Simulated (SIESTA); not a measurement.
Band structure of TiAl (P1, 2 atoms in the cell).

```
TiAl
1.0
    2.83000     0.00000     0.00000
    0.00000     2.83000     0.00000
    0.00000     0.00000     4.07000
Ti Al
1 1
Direct
  0.00372   0.98463   0.01185
  0.49628   0.51537   0.48815
```

Computed with GGA PBE, numerical atomic orbitals TZP, PseudoDojo PBE standard norm-conserving potentials (rewritten from UPF to PSML) (SIESTA).

Settings: XC.functional = GGA; XC.authors = PBE; potentials = PseudoDojo PBE standard; PAO.BasisSize = TZP; PAO.EnergyShift = 0.01 Ry; MeshCutoff = 300 Ry; kgrid.MonkhorstPack = 8 8 6; OccupationFunction = FD; ElectronicTemperature = 136 meV; MaxSCFIterations = 150; SCF.Mixer.Method = Pulay; SCF.Mixer.Weight = 0.2; SCF.Mixer.History = 8; SCF.DM.Tolerance = 1.0E-04.

The starting cell has typed, rounded lattice constants, without a prior relaxation at this level. Its atoms were displaced at random from the sites of space group no. 123. Spin polarisation is off. Values carry the incompleteness of an atom-centred basis.

Levels in eV from the Fermi level, bands 5 to 10:
```tsv
point	5	6	7	8	9	10
Γ	-9.01	-1.89	-0.88	-0.30	2.09	2.10
X	-4.57	-4.42	-1.67	-0.26	1.67	2.44
M	-3.21	-0.68	-0.60	-0.34	-0.08	-0.04
Z	-7.49	-5.25	-0.69	0.63	1.74	1.75
R	-4.90	-2.93	-1.27	-1.07	1.36	1.72
A	-2.53	-2.28	-2.27	1.78	2.06	2.79
```

Bands cross the Fermi level along this path, so the cell is metallic at this level.

Higher empty bands are left out: an atom-centred basis made for the valence describes them poorly.
